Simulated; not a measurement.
# BN: response to strain

Base system: BN in the h-BN type structure (space group P6_3/mmc, No. 194; a = 2.5058 Å, c = 6.6162 Å; layered, stacked along the Cartesian z axis). Axes: x lies along a and z along c of the hexagonal cell.

Strains are applied to the cell and any free atomic positions relax; under biaxial strain the out-of-plane vector relaxes too; under stress the whole cell relaxes.

Method: PBE-D3(BJ), PAW, 420 eV (scalar-relativistic without spin-orbit coupling), earlier PAW set.

Notes on the quantities. pressure: mean of the normal stresses, compression positive.

```csv
case,gap character,pressure,smallest direct gap
base,"indirect, k = (0.267, 1/3, 0) in the run's primitive reciprocal basis → M",-0.01 GPa,4.64 eV
"biaxial strain −1.11 %, plane normal [001], relaxed out of plane","indirect, K–Γ (9 % along) → M",8.45 GPa,4.72 eV
"biaxial strain +4.03 %, plane normal [001], relaxed out of plane",…,…,…
uniaxial strain ε_yy = −5.33 %,"indirect, Y–C₀ (80 % along) → S",22.30 GPa,4.68 eV
tensor shear ε_xz = −0.67 %,"indirect, k = (0.267, 1/3, 0) in the run's primitive reciprocal basis → V₂",-0.01 GPa,4.61 eV
"uniaxial stress, 5 GPa compression along x","indirect, k = (0.400, 0.267, 0) in the run's primitive reciprocal basis → Y",–,4.65 eV
```

What belongs in the blanks?


- biaxial strain +4.03 %, plane normal [001], relaxed out of plane, gap character: indirect, K–Γ (10 % along) → M
- biaxial strain +4.03 %, plane normal [001], relaxed out of plane, pressure: -23.78 GPa
- biaxial strain +4.03 %, plane normal [001], relaxed out of plane, smallest direct gap: 4.33 eV

Stability under load was not tested beyond the relaxation. Labels are those of the standard path for the cell's own space group.
